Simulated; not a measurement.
# Step by step: formation energy of BeC2 (P4₂/mnm) from the elements

Consider the formation energy of BeC2 (P4₂/mnm) from the elements. Reaction: 2 C (graphite) + Be (hcp) → BeC2 (P4₂/mnm). A negative value means that the right-hand side lies lower. The value is per atom of the solid.

BeC2 (P4₂/mnm), 6 atoms in the cell; this is a structure built by hand that this text hasn't matched to a measured one. Conventional cell: a = b = 3.351 Å, c = 4.958 Å, α = β = γ = 90.00°.

The program with PAW potentials; structures come from PBE+D3(BJ) relaxations, nuclei static, no net charge. The program runs with its default PAW set. Other levels take these structures. The lattices are those relaxed with PBE+D3(BJ), so at other levels the solids can be strained, which adds to the spread. A dispersion term (D3(BJ), or D4 for r2SCAN) was computed beside these levels and is taken off wherever the name lacks it.

Total energies of the cells in eV, at zero smearing width. They compare only within one column; the weights balance every element.

```csv
cell,atoms,weight,PBE,PBEsol
BeC2 (P4₂/mnm),6,+1,-1184.24587,-1162.17122
C (graphite),4,−1,-1003.71719,-986.75221
Be (hcp),2,−1,-185.50520,-180.68440
```

PBE: (-1184.24587) − (-1003.71719) − (-185.50520) = 4.977 eV; dividing by 6 atoms gives 0.83 eV/atom.

PBEsol: (-1162.17122) − (-986.75221) − (-180.68440) = 5.265 eV; dividing by 6 atoms gives 0.88 eV/atom.

What follows from the PBE value: A formula unit of BeC2 has 3 atoms, so it forms with 0.8294 × 3 = 2.488 eV, or 240.1 kJ/mol at 96.485 kJ/mol per eV.
